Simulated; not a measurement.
**LaBr3 (P6₃/m, No. 176): properties by level of theory**

```
level (code)        lattice parameter a (Å)  lattice parameter c (Å)
------------------  -----------------------  -----------------------
PBEsol                       7.923                    4.452
r²SCAN-D4                      ___                      ___
HSE06                        8.071                    4.505
PBE0                         8.067                    4.506
```

Problem. Complete the blanks.

Solution. 
- r²SCAN-D4, lattice parameter a (Å): 7.998
- r²SCAN-D4, lattice parameter c (Å): 4.521

The program's density-functional and Hartree–Fock values are scalar-relativistic unless marked +SOC, with PAW data made under PBE.
